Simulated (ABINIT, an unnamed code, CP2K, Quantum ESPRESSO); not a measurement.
## NaCl (Fm-3m, 2 atoms in the cell) computed with different codes at matched settings

Zone-centre phonon calculation.

```
NaCl
1.0
    0.00000     2.75076     2.75076
    2.75076     0.00000     2.75076
    2.75076     2.75076     0.00000
Na Cl
1 1
Direct
  0.00000   0.00000   0.00000
  0.50000   0.50000   0.50000
```

Shared settings, as the unnamed code writes them: kpoints.mp_grid.grid = 8 8 8; scf.occupations.method = fermi_dirac; scf.occupations.width = 0.02 eV. Potentials and cutoffs stand in the table.

```json
[
 {"code": "unnamed code", "model": "PBE, default PAW files", "highest zone-centre frequency, without LO-TO term (cm⁻¹)": "195", "cutoff": "420 eV"},
 {"code": "Quantum ESPRESSO", "model": "PBE, GBRV 1.5 ultrasoft (PBE) pseudopotentials", "highest zone-centre frequency, without LO-TO term (cm⁻¹)": "197", "cutoff": "40 Ry"}
]
```

The acoustic sum rule was imposed in the Quantum ESPRESSO run.

The starting cell comes from a database of computed structures (which also holds hypothetical and non-ambient phases and stackings), without a prior relaxation at this level. Its lattice was rescaled by a random factor within 2.5 % of one. The cell used here is compressed, so the frequencies lie above those at the equilibrium volume.

Keys are those of the unnamed code.
